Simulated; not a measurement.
The reference is a 16-atom supercell of Si in the diamond structure (space group Fd-3m, No. 227; a = 5.4699 Å) at its relaxed geometry.

Computed with PBE, no spin-orbit coupling, earlier PAW set.

One neutral defect a cell, atoms relaxed at fixed cell.

One change was made to it. Results:

The largest displacement of a host atom from its site in the perfect cell is 0.03 Å; the pressure goes from zero to 0.7 GPa.

**Question.** Which of these changes matches the shifts?
(A) Ge on a Si site
(B) Si interstitial (started 2.37 Å from the nearest host atom), symmetric start
(C) Ti on a Si site

**Answer.** A, Ge on a Si site. For comparison, the pressure in the other runs: Ti on a Si site gives 2.4 GPa; Si interstitial (started 2.37 Å from the nearest host atom), symmetric start gives 3.1 GPa.

The magnetic state is the one reached from the starting moments; the real material's order can differ, and small cells can't hold many antiferromagnetic ones. The cell is small, so the values are those of an ordered compound at a high defect concentration; dilute-limit values will differ. The mesh was chosen for an insulator and is coarse for the gapless case. Defects with a symmetric start kept the site's symmetry and may sit on a saddle; the others started slightly shaken. Seeded moments were not kept for Ge on a Si site, Ti on a Si site and Si interstitial (started 2.37 Å from the nearest host atom).
